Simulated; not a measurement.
Starting geometry of a relaxation of a model of amorphous Hf18O39Lu2, as a machine-learned potential (CHGNet) left it. It is a model cell: composition and starting density were chosen by hand, and all elements were melted together.

```yaml
crystal:
  lattice:
    - [9.16019, 0.00000, 0.00000]
    - [0.00000, 9.16019, 0.00000]
    - [0.00000, 0.00000, 9.16019]
  atoms:
    - { symbol: Hf, position: [0.12259, 0.09521, 0.30677] }
    - { symbol: Hf, position: [0.77086, 0.07304, 0.26038] }
    - { symbol: Hf, position: [0.16753, 0.85813, 0.97684] }
    - { symbol: Hf, position: [0.51443, 0.68145, 0.81561] }
    - { symbol: Hf, position: [0.27026, 0.11458, 0.71142] }
    - { symbol: Hf, position: [0.19907, 0.48715, 0.66207] }
    - { symbol: Hf, position: [0.02917, 0.36084, 0.12522] }
    - { symbol: Hf, position: [0.65120, 0.46694, 0.14981] }
    - { symbol: Hf, position: [0.41530, 0.19656, 0.08041] }
    - { symbol: Hf, position: [0.76293, 0.61921, 0.53866] }
    - { symbol: Hf, position: [0.57583, 0.33228, 0.76472] }
    - { symbol: Hf, position: [0.92298, 0.57959, 0.85994] }
    - { symbol: Hf, position: [0.42028, 0.91998, 0.45612] }
    - { symbol: Hf, position: [0.29420, 0.58059, 0.32274] }
    - { symbol: Hf, position: [0.06175, 0.82407, 0.59669] }
    - { symbol: Hf, position: [0.50032, 0.29179, 0.42120] }
    - { symbol: Hf, position: [0.67200, 0.96124, 0.68068] }
    - { symbol: Hf, position: [0.91602, 0.71492, 0.21245] }
    - { symbol: O, position: [0.43914, 0.41658, 0.22801] }
    - { symbol: O, position: [0.57960, 0.73868, 0.58955] }
    - { symbol: O, position: [0.12085, 0.97096, 0.79191] }
    - { symbol: O, position: [0.94565, 0.73493, 0.43202] }
    - { symbol: O, position: [0.32341, 0.42774, 0.47668] }
    - { symbol: O, position: [0.08600, 0.90197, 0.19800] }
    - { symbol: O, position: [0.40240, 0.49309, 0.75333] }
    - { symbol: O, position: [0.06708, 0.42483, 0.90486] }
    - { symbol: O, position: [0.61673, 0.87479, 0.87230] }
    - { symbol: O, position: [0.69195, 0.28417, 0.30464] }
    - { symbol: O, position: [0.91875, 0.16623, 0.12919] }
    - { symbol: O, position: [0.12800, 0.27105, 0.64693] }
    - { symbol: O, position: [0.11453, 0.56722, 0.20777] }
    - { symbol: O, position: [0.03313, 0.30918, 0.35053] }
    - { symbol: O, position: [0.20472, 0.23694, 0.13804] }
    - { symbol: O, position: [0.58540, 0.07459, 0.13911] }
    - { symbol: O, position: [0.73925, 0.58930, 0.32181] }
    - { symbol: O, position: [0.96753, 0.75196, 0.99115] }
    - { symbol: O, position: [0.62062, 0.01258, 0.45559] }
    - { symbol: O, position: [0.33808, 0.73453, 0.94049] }
    - { symbol: O, position: [0.33028, 0.99153, 0.05023] }
    - { symbol: O, position: [0.75710, 0.86062, 0.19359] }
    - { symbol: O, position: [0.70451, 0.54806, 0.78726] }
    - { symbol: O, position: [0.22228, 0.67710, 0.51316] }
    - { symbol: O, position: [0.74027, 0.16978, 0.71837] }
    - { symbol: O, position: [0.41666, 0.76383, 0.29621] }
    - { symbol: O, position: [0.92624, 0.06261, 0.42937] }
    - { symbol: O, position: [0.36626, 0.11793, 0.33967] }
    - { symbol: O, position: [0.19840, 0.98407, 0.50255] }
    - { symbol: O, position: [0.94170, 0.50037, 0.62755] }
    - { symbol: O, position: [0.42135, 0.94001, 0.67538] }
    - { symbol: O, position: [0.57823, 0.63042, 0.03207] }
    - { symbol: O, position: [0.85870, 0.51120, 0.07828] }
    - { symbol: O, position: [0.65741, 0.40740, 0.55386] }
    - { symbol: O, position: [0.84572, 0.82048, 0.67231] }
    - { symbol: O, position: [0.60057, 0.32481, 0.98605] }
    - { symbol: O, position: [0.45706, 0.20832, 0.61536] }
    - { symbol: O, position: [0.10788, 0.67805, 0.75984] }
    - { symbol: O, position: [0.37628, 0.21751, 0.86781] }
    - { symbol: Lu, position: [0.90231, 0.27720, 0.54519] }
    - { symbol: Lu, position: [0.52641, 0.85385, 0.09591] }
```

Calculation: PBE, scalar-relativistic without spin-orbit coupling (plane waves to 420 eV, PAW). Sampling: the zone centre alone; Fermi-Dirac width 0.02 eV; no spin polarisation. The cell may change its shape at fixed volume.

Cut-offs for bonds: Hf-Hf 3.34 Å, Hf-O 2.90 Å, Hf-Lu 3.73 Å, O-O 1.58 Å, O-Lu 2.78 Å, Lu-Lu 4.11 Å. Two cations that share two anions don't count as bonded, nor two that share one unless they lie closer than Hf-Hf 3.25 Å, Hf-Lu 3.63 Å, Lu-Lu 4.00 Å.

Problem. What does the relaxation do?

Solution. The energy falls by 18 meV/atom in 25 steps, and the largest force component goes from 0.37 to 0.023 eV/Å. The calculation finished and met its thresholds. Stress components of up to 0.1 GPa stay. Mean coordination at one set of cut-offs (metal atoms count anions alone where O, N, F or Cl are present): Hf 6.44 to 6.56, O 3.31 to 3.33, Lu 6.50 to 6.00.

Problem. Which 6 atoms move most, and how (Å, apart from the cell's own change and a common shift)?

Solution. 
```json
[
 {"atom": "Hf6", "dx": "0.15", "dy": "-0.40", "dz": "0.59"},
 {"atom": "O39", "dx": "0.02", "dy": "0.24", "dz": "-0.67"},
 {"atom": "O57", "dx": "-0.25", "dy": "0.57", "dz": "-0.07"},
 {"atom": "O45", "dx": "-0.36", "dy": "-0.22", "dz": "0.45"},
 {"atom": "O42", "dx": "0.22", "dy": "0.43", "dz": "-0.24"},
 {"atom": "O49", "dx": "-0.32", "dy": "-0.43", "dz": "0.07"}
]
```
